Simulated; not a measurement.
# InN, response to strain

Take InN in the wurtzite structure (space group P6_3mc, No. 186; a = 3.537 Å, c = 5.714 Å) as the base.

Strains are applied to the cell and any free atomic positions relax.

Level of theory: PBEsol, PAW, cutoff 420 eV, no spin-orbit coupling.

Computed cases, in order: isotropic strain −5.62 %; isotropic strain −4.52 %; isotropic strain −2.54 %; isotropic strain −1.99 %; isotropic strain −1.10 %; the unstrained base.

### Question
Between which two neighbouring cases does the band gap open or close?

### Answer
Between isotropic strain −4.52 % (0.13 eV) and isotropic strain −2.54 % (zero). The whole series: isotropic strain −5.62 %: 0.21 eV; isotropic strain −4.52 %: 0.13 eV; isotropic strain −2.54 %: zero; isotropic strain −1.99 %: zero; isotropic strain −1.10 %: zero; the unstrained base: zero.

The mesh was chosen for an insulator and is coarse for the gapless case. Stability against distortions was not tested. The final runs are not spin-polarised. A zero or small gap of InN can be the functional's error rather than a property of the material.
